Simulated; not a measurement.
Abridged output:

```
Relaxation: its limit of steps is 50 (relax.max_steps)
Pseudopotential: Li, paw, valence charge 3
Pseudopotential: Se, paw, valence charge 16
Crystal: 3 atoms, lattice volume = 52.517 Å³
Basis set: ecut = 420 eV, 997 PW (Γ), exchange–correlation on 60×60×60 points (8 copies of the dense FFT grid, shifted against one another)
Bands: 15, of which v1, the nominal top of the filled ones, is band 11 counted from 1 (10 counted from 0)
Symmetry: 8 space group operations
k-points: 171 of 1000
Functional: x = pbesol(κ = 0.804, μ = 0.12345679012345678), c = pbesol(β = 0.046)
SCF iter   1: F=—  HF=-5833.974507 eV  |F-HF|=—  |Δ(HF+E_count)|=         —  Δρ=1.91e-3  dr2=1.43e-3  ethr=1.77e-3  ⟨swp⟩=5.6  Hψ=11668  notcnv=0
SCF iter   2: F=—  HF=-5833.972786 eV  |F-HF|=—  |Δ(HF+E_count)|=   1.72e-3  Δρ=8.36e-4  dr2=2.52e-4  ethr=6.52e-6  ⟨swp⟩=2.0  Hψ=4986  notcnv=0
SCF 1 converged in 7 iterations: F = -5833.972623 eV  dr2 = 1.38e-11
relax step   1: F+E_penalty+E_count = -5833.97262284 eV  Δ(F+E_penalty+E_count) = +0.000e0 eV  max|allowed force component| = 3.137e-2 eV/Å  Δτ_max = 0.0000 Å  (7 SCF iters, accepted)
Crystal: 3 atoms, lattice volume = 52.517 Å³
SCF iter   1: F=—  HF=-5833.972985 eV  |F-HF|=—  |Δ(HF+E_count)|=         —  Δρ=6.64e-4  dr2=2.07e-4  ethr=8.85e-7  ⟨swp⟩=1.9  Hψ=10052  notcnv=0
SCF iter   2: F=—  HF=-5833.972937 eV  |F-HF|=—  |Δ(HF+E_count)|=   4.80e-5  Δρ=2.82e-4  dr2=2.88e-5  ethr=8.85e-7  ⟨swp⟩=1.8  Hψ=2876  notcnv=0
SCF 2 converged in 6 iterations: F = -5833.972928 eV  dr2 = 7.59e-11
relax step   2: F+E_penalty+E_count = -5833.97292768 eV  Δ(F+E_penalty+E_count) = -3.048e-4 eV  max|allowed force component| = 4.952e-3 eV/Å  Δτ_max = 0.0115 Å  (6 SCF iters, accepted)
SCF converged after 6 iterations
Free energy (F): -5833.972928 eV
Internal energy: -5833.972928 eV  (E = F + TS)
E sigma→0 (E₀):  -5833.972928 eV
Fermi energy:    5.018427 eV
--- Forces (eV/Å), atoms counted from 1 ---
  atom   1  Li    -0.00000000     0.00000000     0.00495218
  atom   2  Li     0.00000000    -0.00000000    -0.00495218
  atom   3  Se    -0.00000000     0.00000000    -0.00000000
--- Stress (GPa, compression-positive) ---
        0.014467      -0.635058       0.000000
       -0.635058       0.014467      -0.000000
        0.000000      -0.000000       0.018648
  P = ⅓ Tr σ = 0.0159 GPa (0.159 kbar)
--- Relaxed structure (2 steps of the walk, 2 accepted, 0 SCFs on fresh bases) ---
  atoms:
    - { symbol: Li, position: [0.24805907113774547, 0.24805907113774547, 0.25194092886225455] }
    - { symbol: Li, position: [0.7519409288622546, 0.7519409288622546, 0.7480590711377455] }
    - { symbol: Se, position: [-1.0898541651415201e-34, 6.578973725901475e-35, 2.1597839627568623e-35] }
```

### Question
What was computed, and what are the main results?

### Answer
Li2Se, 3 atoms in the cell, with PBEsol, PAW, 420 eV (no SOC). The last SCF converged to F = -5833.972928 eV, or -1944.6576 eV per atom, at a pressure of 0.02 GPa. The total energy compares only with runs of the same code, potentials and settings.

The cells carry an imposed strain or load. Stability against distortions was not tested. The cell was made from Li2Se in the anti-fluorite structure (space group Fm-3m, No. 225) by this change: tensor shear ε_xy = +1.14 %.

Keys are those of the program.
